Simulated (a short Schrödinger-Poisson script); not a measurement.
**Symmetric double-gate stack, ZrO2 on p-type Si(100)**

Stack: symmetric double-gate stack, ZrO2 on p-type Si(100), at 77 K.

```csv
layer,material,thickness (nm),Na (cm⁻³)
1,ZrO2,7.9,-
2,Si,10,8e17
3,ZrO2,7.9,-
```

The device is made up for the run: typed textbook-type constants, with dimensions and the other settings drawn at random. ZrO2: permittivity 25, conduction-band edge (eV) 1.45, gap (eV) 5.7, electron mass (mₑ) 0.3. Si: permittivity 11.7, conduction-band edge (eV) 0, gap (eV) 1.124, Nv at 300 K (cm⁻³) 3.1e19.

Channel valleys (confinement mass, in-plane density-of-states mass, number): Δ2 0.916, 0.19, 2; Δ4 0.19, 0.417, 4. At the gates, both at one voltage, the conduction-band edge of layer 1 lies 1.48 eV − eVg above the Fermi level of the channel. Gaps are held at their typed values at every temperature. Mesh 0.03 nm at interfaces.

From a short Schrödinger-Poisson script (our own, NumPy): 1D Poisson equation in equilibrium, electrons quantum, Hartree (BenDaniel-Duke, 12 states a valley, the channel's in-plane mass for all, wave functions ending at the dielectric), parabolic valleys, classical holes, full ionisation, no traps, pinning or gate leakage.

| Vg (V) | electrons (cm⁻²) | C (μF/cm²) | Δ2 E0 (meV) | Δ2 E1 (meV) | Δ4 E0 (meV) | Δ4 E1 (meV) |
|---|---|---|---|---|---|---|
| 0 | 4.36e7 | < 0.003 | 70.2 | 80.2 | 86.1 | 143.1 |
| 0.05 | 5.43e10 | 0.967 | 22.9 | 32.7 | 38.8 | 95.6 |
| 0.1 | 7.32e11 | 2.86 | 5.1 | 12.5 | 21.6 | 75.9 |
| 0.15 | 1.71e12 | 3.33 | -1.4 | 3.8 | 16.5 | 68.1 |
| 0.2 | 2.78e12 | 3.56 | -5.8 | -2.1 | 13.9 | 63.4 |
| 0.25 | 3.92e12 | 3.71 | -9.6 | -7.0 | 12.1 | 60.0 |
| 0.3 | 5.09e12 | 3.82 | -13.1 | -11.2 | 10.8 | 57.2 |
| 0.35 | 6.30e12 | 3.89 | -16.5 | -15.1 | 9.7 | 54.8 |
| 0.4 | 7.52e12 | 3.95 | -19.9 | -18.9 | 8.7 | 52.7 |
| 0.45 | 8.76e12 | 4.00 | -23.3 | -22.5 | 7.7 | 50.7 |
| 0.5 | 1.00e13 | 4.04 | -26.6 | -26.0 | 6.8 | 48.8 |
| 0.55 | 1.13e13 | 4.08 | -30.0 | -29.5 | 6.0 | 47.1 |
| 0.6 | 1.26e13 | 4.11 | -33.4 | -33.0 | 5.2 | 45.4 |
| 0.65 | 1.38e13 | 4.13 | -36.7 | -36.5 | 4.4 | 43.7 |
| 0.7 | 1.51e13 | 4.16 | -40.1 | -39.9 | 3.6 | 42.1 |
| 0.75 | 1.64e13 | 4.18 | -43.5 | -43.3 | 2.9 | 40.5 |

Gate voltages with under 1e6 electrons/cm² are left out.

Subbands count from the Fermi level. The capacitance is that of both gates.
